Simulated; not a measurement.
# By hand: formation energy of AgC6 (P6/mmm) from the elements

We look at the formation energy of AgC6 (P6/mmm) from the elements. Reaction: 6 C (graphite) + Ag (fcc) → AgC6 (P6/mmm). Negative: the products are lower in energy. The value is per atom of the solid.

AgC6 (P6/mmm), 7 atoms in the cell; this is a structure built by hand that this text hasn't matched to a measured one. Conventional cell: a = 4.257 Å, b = 4.257 Å, c = 6.286 Å, α = 90.00°, β = 90.00°, γ = 120.00°.

Setting: static, neutral cells (PAW) whose structures rest at the PBE+D3(BJ) level. The program runs with its default PAW set. Other levels take these structures. The lattices are those relaxed with PBE+D3(BJ), so at other levels the solids can be strained, which adds to the spread.

Total energies of the cells in eV, at zero smearing width. They compare only within one column; the weights balance every element.

| cell | atoms | weight | r2SCAN+D4 | LDA |
|---|---|---|---|---|
| AgC6 (P6/mmm) | 7 | +32/3 | -9112.28278 | -8913.31888 |
| C (graphite) | 64 | −1 | -16111.34593 | -15550.54268 |
| Ag (fcc) | 1 | −32/3 | -7604.14105 | -7458.13529 |

r2SCAN+D4: 32/3 × (-9112.28278) − (-16111.34593) − 32/3 × (-7604.14105) = 24.501 eV; dividing by 74.6667 atoms gives 0.33 eV/atom.

LDA: 32/3 × (-8913.31888) − (-15550.54268) − 32/3 × (-7458.13529) = 28.584 eV; dividing by 74.6667 atoms gives 0.38 eV/atom.

What follows from the r2SCAN+D4 value: A formula unit of AgC6 has 7 atoms, so it forms with 0.3281 × 7 = 2.297 eV, or 221.6 kJ/mol at 96.485 kJ/mol per eV.
